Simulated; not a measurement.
The parent structure is TlBr in the CsCl type structure (space group Pm-3m, No. 221; a = 4.053 Å). Axes: x, y, z lie along the cube axes.

All numbers come from PBE (PAW; 420 eV plane waves; scalar-relativistic without spin-orbit coupling).

Before the change:

The valley order is X along ⟨100⟩ 1.99 eV; R along ⟨111⟩ 2.35 eV and the shortest interatomic distance is 3.510 Å.

One thing is altered: tensile biaxial strain of 0.42 % in the plane normal to [111], as in epitaxy on a mismatched substrate; the out-of-plane cell vector and the atoms relax.

### Question
What happens to the out-of-plane strain, in-plane stress, valley order and shortest interatomic distance?

### Answer
The out-of-plane strain amounts to -0.52 %; the mean in-plane stress (compression positive) amounts to -0.1 GPa; the valley order (the lowest conduction-band minima on the path, energy above the VBM, named in the base's zone) changes from X along ⟨100⟩ 1.99 eV; R along ⟨111⟩ 2.35 eV to X along [100] 2.00 eV; R along [111] 2.35 eV; the shortest interatomic distance falls by 0.018 Å, from 3.510 Å to 3.492 Å.

Spin-orbit coupling, missing from the scalar runs, can matter with Tl. The levels and masses belong to the bands next to the band gap. Stability against distortions was not tested.
